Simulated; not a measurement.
Output of an unnamed-code run (abridged):

```
WARN dft: RAYON_NUM_THREADS=1 ignored (pool sized by the plan → 1); use --threads N
Pseudopotentials: kind: paw
Pseudopotential: Ba, paw, valence charge 10
Pseudopotential: Ti, paw, valence charge 12
Pseudopotential: O, paw, valence charge 6
Crystal: 10 atoms, lattice volume = 257.169 Å³
Basis set: ecut = 420 eV, 5013 PW (Γ), exchange–correlation on 54×54×216 points (8 copies of the dense FFT grid, shifted against one another)
Bands: 50, of which v1, the nominal top of the filled ones, is band 40 counted from 1 (39 counted from 0)
Symmetry: 1 space group operations
Space group: P1 (ITA 1), of the structure as read, at distance tolerance 6.4e-5 Å
k-points: 13 of 25 (time reversal used)
Initial density: superposition of atomic densities (neutral atoms: chi_scale 0, normalization atom)
Initial wavefunctions: pseudopotential atomic-orbital guess
Eigensolver: davidson
Functional: x = pbe(κ = 0.804, μ = 0.2195149727645171), c = pbe(β = 0.06672455060314922)
SCF iter   1: F=—  HF=-20333.362406 eV  |F-HF|=—  |Δ(HF+E_count)|=         —  Δρ=1.43e-1  dr2=6.58e1  ethr=3.10e-3  ⟨swp⟩=9.7  Hψ=3246  notcnv=0
all-band conjugate gradients solve this SCF's bands
preconditioner: auto → Resta (q_TF=auto, 2.246 Å⁻¹)
SCF iter   2: F=—  HF=-20325.615336 eV  |F-HF|=—  |Δ(HF+E_count)|=    7.75e0  S|Δr|=    0.00e0  Δρ=2.28e-1  dr2=3.13e2  ethr=3.10e-3  ⟨swp⟩=3.9  Hψ=1858  notcnv=0  defer=39  recentre
preconditioner: auto → LDOS
SCF iter   3: F=—  HF=-20321.680125 eV  |F-HF|=—  |Δ(HF+E_count)|=    3.94e0  S|Δr|=    0.00e0  Δρ=7.72e-2  dr2=2.31e1  ethr=3.10e-3  ⟨swp⟩=4.5  Hψ=1754  notcnv=0  defer=44
SCF iter   4: F=—  HF=-20318.633321 eV  |F-HF|=—  |Δ(HF+E_count)|=    3.05e0  S|Δr|=    0.00e0  Δρ=2.99e-2  dr2=1.31e1  ethr=3.10e-3  ⟨swp⟩=9.0  Hψ=2096  notcnv=0  defer=29
SCF iter   5: F=—  HF=-20316.973441 eV  |F-HF|=—  |Δ(HF+E_count)|=    1.66e0  S|Δr|=    0.00e0  Δρ=1.86e-2  dr2=2.65e0  ethr=3.10e-3  ⟨swp⟩=4.8  Hψ=1619  notcnv=0  defer=23
SCF iter   6: F=—  HF=-20316.769816 eV  |F-HF|=—  |Δ(HF+E_count)|=   2.04e-1  S|Δr|=    0.00e0  Δρ=2.02e-2  dr2=1.71e0  ethr=3.10e-3  ⟨swp⟩=3.5  Hψ=1011  notcnv=0  defer=71
SCF iter   7: F=—  HF=-20316.546979 eV  |F-HF|=—  |Δ(HF+E_count)|=   2.23e-1  S|Δr|=    0.00e0  Δρ=9.83e-3  dr2=5.54e-1  ethr=2.13e-3  ⟨swp⟩=2.0  Hψ=848  notcnv=0  defer=71
SCF iter   8: F=—  HF=-20316.475645 eV  |F-HF|=—  |Δ(HF+E_count)|=   7.13e-2  S|Δr|=   9.71e-6  Δρ=3.35e-3  dr2=1.08e-1  ethr=6.93e-4  ⟨swp⟩=2.5  Hψ=892  notcnv=0  defer=68
   [... 3 lines left out ...]
SCF iter  12: F=—  HF=-20316.429339 eV  |F-HF|=—  |Δ(HF+E_count)|=   1.55e-4  S|Δr|=   4.21e-2  Δρ=1.71e-4  dr2=1.11e-4  ethr=1.84e-6  ⟨swp⟩=1.8  Hψ=747  notcnv=0  defer=55
SCF iter  13: F=—  HF=-20316.425021 eV  |F-HF|=—  |Δ(HF+E_count)|=   1.58e-5  S|Δr|=   1.53e-2  Δρ=9.45e-5  dr2=4.10e-5  ethr=1.39e-7  ⟨swp⟩=2.0  Hψ=917  notcnv=0  defer=55
SCF iter  14: F=—  HF=-20316.429811 eV  |F-HF|=—  |Δ(HF+E_count)|=   4.26e-4  S|Δr|=   1.57e-2  Δρ=7.95e-5  dr2=3.01e-5  ethr=5.13e-8  ⟨swp⟩=2.3  Hψ=1124  notcnv=0  defer=55
SCF iter  15: F=—  HF=-20316.428839 eV  |F-HF|=—  |Δ(HF+E_count)|=   1.31e-5  S|Δr|=   3.45e-3  Δρ=3.56e-5  dr2=6.19e-6  ethr=3.76e-8  ⟨swp⟩=1.4  Hψ=600  notcnv=0  defer=55
SCF iter  16: F=—  HF=-20316.428118 eV  |F-HF|=—  |Δ(HF+E_count)|=   7.57e-6  S|Δr|=   2.56e-3  Δρ=1.35e-5  dr2=5.35e-7  ethr=7.74e-9  ⟨swp⟩=2.0  Hψ=731  notcnv=0  defer=55
SCF iter  17: F=—  HF=-20316.427957 eV  |F-HF|=—  |Δ(HF+E_count)|=   1.23e-6  S|Δr|=   5.70e-4  Δρ=4.11e-6  dr2=2.75e-8  ethr=1.25e-10  ⟨swp⟩=17.8  Hψ=3939  notcnv=0
SCF iter  18: F=-20316.427940 eV  HF=-20316.427940 eV  |F-HF|=2.63e-9  |Δ(HF+E_count)|=   5.82e-7  S|Δr|=   6.17e-5  Δρ=1.60e-6  dr2=4.15e-9  ethr=3.43e-11  ⟨swp⟩=3.2  Hψ=2134  notcnv=0
Mixer restart at iter 18: flushing history
SCF iter  19: F=—  HF=-20316.460459 eV  |F-HF|=—  |Δ(HF+E_count)|=         —  Δρ=1.72e-4  dr2=1.62e-4  ethr=5.19e-12  ⟨swp⟩=2.0  Hψ=987  notcnv=0
SCF iter  20: F=—  HF=-20316.460306 eV  |F-HF|=—  |Δ(HF+E_count)|=   1.53e-4  S|Δr|=   3.90e-8  Δρ=7.72e-5  dr2=2.18e-5  ethr=5.19e-12  ⟨swp⟩=5.9  Hψ=2613  notcnv=0
SCF iter  21: F=—  HF=-20316.460358 eV  |F-HF|=—  |Δ(HF+E_count)|=   5.26e-5  S|Δr|=   4.34e-9  Δρ=5.89e-5  dr2=1.21e-5  ethr=5.19e-12  ⟨swp⟩=5.4  Hψ=2179  notcnv=0  defer=6
SCF iter  22: F=—  HF=-20316.460389 eV  |F-HF|=—  |Δ(HF+E_count)|=   3.06e-5  S|Δr|=   4.51e-9  Δρ=4.66e-5  dr2=6.38e-6  ethr=5.19e-12  ⟨swp⟩=5.2  Hψ=2209  notcnv=0  defer=6
SCF iter  23: F=—  HF=-20316.460393 eV  |F-HF|=—  |Δ(HF+E_count)|=   4.11e-6  S|Δr|=   8.02e-9  Δρ=7.88e-6  dr2=2.48e-7  ethr=5.19e-12  ⟨swp⟩=4.1  Hψ=1741  notcnv=0  defer=3
SCF iter  24: F=-20316.460393 eV  HF=-20316.460393 eV  |F-HF|=3.90e-8  |Δ(HF+E_count)|=   1.27e-8  S|Δr|=   7.63e-9  Δρ=4.05e-6  dr2=7.35e-8  ethr=5.19e-12  ⟨swp⟩=8.1  Hψ=2913  notcnv=0
SCF 1 converged in 24 iterations: F = -20316.460393 eV  dr2 = 7.35e-8
SCF converged after 24 iterations
Stability not checked (fill_not_monotonic)
Free energy (F): -20316.460393 eV
F+E_penalty+E_count: -20316.460393 eV  (lagrangian_ev)
Harris-Foulkes:  -20316.460393 eV  (|F-HF|=3.90e-8)
Internal energy: -20316.460393 eV  (E = F + TS)
E sigma→0 (E₀):  -20316.460393 eV
Fermi energy:    4.087747 eV
Smearing:        width narrowed from 0.1000 eV (input) to 0.0453 eV after iteration 18, whose occupations did not sum to the number of electrons (Fermi level …
Step filling:    the computed levels leave a gap of 0.3424 eV = 7.6 smearing widths
--- Per-component energies (eV) ---
  E_band       = -847.683954
  E_kinetic    = 1884.812518
  E_local      = -29113.357595  (includes V_loc(G=0)·N_el)
  E_nonlocal   = 615.375106
  E_hartree    = 13773.075283
  E_xc         = -1061.738023
  E_vxc        = -1099.761358  (∫ρ·V_xc dr)
  E_paw        = -13444.411892  (= ΣΔE_a)
  E_vpaw       = -680.903057  (= ΣTr[D̂ρ^β])
  E_aug_tail   = 0.004388  (compensation charges beyond the density's cutoff)
  E_ewald      = 7029.779823
  E_smearing   = 0.000000  (= −TS)
  E_closure    = -0.000000  (closes the sum)
  E_count      = -0.000000  (occupations off the electron count; not in F)
  Σ components = -20316.460393   (vs F -20316.460393, Δ=0.00e0)
--- Forces (eV/Å), atoms counted from 1 ---
  atom   1  Ba     0.43580187     0.26708217     0.19097861
  atom   2  Ba     0.01388371     0.47153944    -0.99169217
  atom   3  Ti    -0.15156578    -0.21105394    -3.47601954
  atom   4  Ti     0.73660867    -0.43904645    -3.51471871
  atom   5  O     -0.07291375    -0.11691495    -0.19000670
  atom   6  O      0.63352958    -0.02202213     0.55024785
  atom   7  O     -0.66185944    -0.11422455     1.10010850
  atom   8  O     -0.44026041     0.36142415     4.04594582
  atom   9  O     -0.08956928     0.69058046     1.14957399
  atom  10  O     -0.40370663    -0.88734370     1.13576240
  max |Σ_I F_I| component: 1.80e-4 eV/Å
--- Stress (GPa, compression-positive) ---
       -1.318388       0.356084      -0.251413
        0.356084      -2.920089      -0.776111
       -0.251413      -0.776111      -0.046636
  P = ⅓ Tr σ = -1.4284 GPa (-14.284 kbar)
  The stress holds the Pulay correction. Without it, at fixed plane waves, as pw.x and ABINIT print it: P = -1.6158 GPa
--- Band table (eV; the first three rows and the last of 13) ---
  k-point 0: bands = ["-54.5497", "-52.4467", "-30.8911", "-30.7690", "-30.6713", "-28.7930", "-28.7076", "-28.6981", "-21.6972", "-21.5982", "-14.3764", "-13.6929", "-13.3491", "-12.9134", "-12.3402", "-11.3025", "-6.8898", "-6.8467", "-6.8440", [...]
  k-point 1: bands = ["-54.5495", "-52.4465", "-30.8905", "-30.7685", "-30.6864", "-28.7925", "-28.7245", "-28.6974", "-21.6638", "-21.5728", "-14.3072", "-13.6162", "-13.3588", "-12.8389", "-12.3321", "-11.3974", "-6.8996", "-6.8167", "-6.7886", [...]
  k-point 2: bands = ["-54.5492", "-52.4461", "-30.8894", "-30.7678", "-30.7105", "-28.7926", "-28.7507", "-28.6962", "-21.6086", "-21.5311", "-14.2557", "-13.4438", "-13.3981", "-12.6900", "-12.2950", "-11.5318", "-6.8659", "-6.8342", "-6.7921", [...]
  k-point 12: bands = ["-54.5489", "-52.4459", "-30.8906", "-30.8059", "-30.6848", "-28.7908", "-28.7422", "-28.7222", "-21.5846", "-21.5088", "-13.8893", "-13.6706", "-13.3180", "-12.6540", "-12.1973", "-11.4685", "-7.0886", "-6.9961", "-6.9184", [...]
```

The structure:

```
CELL_PARAMETERS angstrom
      4.00768     0.00000     0.00000
      0.00000     4.00768     0.00000
      0.00000     0.00000    16.01150
ATOMIC_POSITIONS crystal
  Ba 0.46781 0.48235 0.31308
  Ba 0.50246 0.48718 0.56747
  Ti 0.00864 0.01584 0.43864
  Ti 0.01794 0.01928 0.69554
  O  0.00090 0.00366 0.31554
  O  0.49636 0.00034 0.43489
  O  0.03086 0.49596 0.42965
  O  0.01265 0.98866 0.55444
  O  0.46689 0.98707 0.68761
  O  0.99550 0.51967 0.68828
```

Task: What input produced this log?

Result: Other spellings and defaults could give the same log, and not every line can be read from it. The input that was run (DFT, PBE, plane waves, PAW files):

Unnamed-code input:
```yaml
# BaTiO3
crystal:
  lattice:
    - [4.00768000, 0.00000000, 0.00000000]
    - [0.00000000, 4.00768000, 0.00000000]
    - [0.00000000, 0.00000000, 16.01150000]
  atoms:
    - { symbol: Ba, position: [0.46780800, 0.48234700, 0.31308400] }
    - { symbol: Ba, position: [0.50245900, 0.48717600, 0.56747500] }
    - { symbol: Ti, position: [0.00863900, 0.01584100, 0.43863700] }
    - { symbol: Ti, position: [0.01794200, 0.01928000, 0.69554400] }
    - { symbol: O, position: [0.00089900, 0.00366300, 0.31553900] }
    - { symbol: O, position: [0.49635800, 0.00034200, 0.43488600] }
    - { symbol: O, position: [0.03085900, 0.49596000, 0.42964600] }
    - { symbol: O, position: [0.01265200, -0.01134500, 0.55444300] }
    - { symbol: O, position: [0.46688600, -0.01293000, 0.68761000] }
    - { symbol: O, position: [-0.00450200, 0.51966700, 0.68828200] }
basis:
  ecutwfc: 420.0
kpoints:
  mp_grid: { grid: [5, 5, 1] }
hamiltonian:
  xc: pbe
  pseudopotentials: { paw: { folder: ./paw }, kind: paw }
scf:
  occupations: { method: cold, width: 0.1 }
output:
  forces: true
  eigenvalues: true
  stress: true
```

The starting cell comes from a database of computed structures (which also holds hypothetical and non-ambient phases and stackings), without a prior relaxation at this level. The slab is cut from that crystal, and its faces are unrelaxed. Its atoms were displaced at random. Spin polarisation is off, though cut faces can carry moments; a gap of a slab can lie between surface states. The two faces of this cut differ, and no dipole correction was used. Forces in this geometry exceed 1 eV/Å.

The unnamed code is a first-principles code.
